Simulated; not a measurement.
System: spinel ZnAl2O4. Method: dielectric-dependent PBE hybrid (plane waves, PAW).

Settings: plane-wave cutoff 460 eV, 6×6×6 k mesh, Fermi–Dirac smearing 0.01 eV, scalar-relativistic PAW data made under PBE.

Cell (measured lattice):

```cif
data_Al16O32Zn8
_chemical_formula_sum 'Al16 Zn8 O32'
_space_group_name_H-M_alt 'Fd-3m :1'
_space_group_IT_number 227
_space_group_name_Hall 'F 4d 2 3 -1d'
_cell_length_a 8.08830
_cell_length_b 8.08830
_cell_length_c 8.08830
_cell_angle_alpha 90.000
_cell_angle_beta 90.000
_cell_angle_gamma 90.000
loop_
_atom_site_label
_atom_site_type_symbol
_atom_site_symmetry_multiplicity
_atom_site_Wyckoff_symbol
_atom_site_fract_x
_atom_site_fract_y
_atom_site_fract_z
_atom_site_occupancy
Al1 Al 16 c 0.12500 0.12500 0.12500 1
Zn1 Zn 8 b 0.50000 0.50000 0.50000 1
O1 O 32 e 0.36054 0.36054 0.36054 1
```
(The calculation used a cell of 14 atoms; values per cell refer to that cell.)

Task: Predict the band gap.

Result: 
- band gap = 7.11 eV (direct)

Note: cell and atoms aren't relaxed at this level (largest force component 0.03 eV/Å, pressure -1.7 GPa).

Static lattice: no zero-point or thermal effects.
